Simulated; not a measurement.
Base system: CaO in the rock salt structure (space group Fm-3m, No. 225; a = 4.8307 Å). Axes: x, y, z lie along the cube axes.

All numbers come from PBE/PAW, no spin-orbit coupling.

Before the change:

```
Item                                Result
---------------------  -------------------
Band gap                           3.66 eV
Valence-band top at Γ  0.00, 0.00, 0.00 eV
```

Perturbation: a free-standing slab of 7 layers (14 atoms, 2 a layer) is cut normal to the z axis, with 15 Å of vacuum and the in-plane cell held at bulk.

Problem. Predict the new band gap, excess energy per area of both faces, gap character, change of the spacing d23 from its bulk value of 2.415 Å and valence-band top at Γ.

Solution. The band gap drops by 0.683 eV, from 3.66 eV to 2.97 eV; the excess energy per area of both faces (slab less bulk energy over the cell's area: twice a surface energy) is 1.29 J/m²; the gap character amounts to direct at Γ; the change of the spacing d23 from its bulk value of 2.415 Å is +0.3 %; the valence-band top at Γ (three highest levels, from the VBM) changes from 0.00, 0.00, 0.00 eV to 0.00, 0.00, -0.01 eV.

Slab and bulk use different k-meshes, which limits the precision of the excess energy. Stability against distortions was not tested. k-point labels follow each cell's own Brillouin zone.
